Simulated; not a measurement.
Results of r²SCAN+rVV10 (PAW) for rock-salt TbN.

Run with plane-wave cutoff 560 eV, 20×20×20 k mesh, Fermi–Dirac smearing 0.05 eV, spin-polarised with parallel moments, scalar-relativistic PAW data made under PBE.

Results at a series of volumes:

```json
[
 {"V (Å³/atom)": "13.621", "E − E_lowest (meV/atom)": "28.71"},
 {"V (Å³/atom)": "13.911", "E − E_lowest (meV/atom)": "12.33"},
 {"V (Å³/atom)": "14.201", "E − E_lowest (meV/atom)": "2.98"},
 {"V (Å³/atom)": "14.490", "E − E_lowest (meV/atom)": "0.00"},
 {"V (Å³/atom)": "14.780", "E − E_lowest (meV/atom)": "2.76"},
 {"V (Å³/atom)": "15.070", "E − E_lowest (meV/atom)": "10.68"},
 {"V (Å³/atom)": "15.360", "E − E_lowest (meV/atom)": "23.26"}
]
```

**Question.** Estimate the bulk modulus and its pressure derivative from these points.

**Answer.** V0 = 14.491 Å³/atom, B0 = 158 GPa, B′ = 4.2 (fit to the energies at full precision).

Measured, for comparison: equilibrium volume per atom 14.90 Å³/atom (temperature not stated, not corrected to a static lattice; as tabulated in Natali et al. (2013), arXiv:1208.2410). Computed (rounded) less measured: equilibrium volume per atom -2.8 %.

Note: the magnetic order was assumed, not searched for or taken from measurement; the 4f shell is treated without U or exact exchange, so its levels and filling can be wrong.

Spin–orbit coupling is not included; it can open a gap where bands touch, and shift volumes and moduli.

The computed numbers hold no vibrational or temperature effects.

The result took about 20 core-minutes (a rough figure).

The program is a quantum-chemistry and plane-wave code.
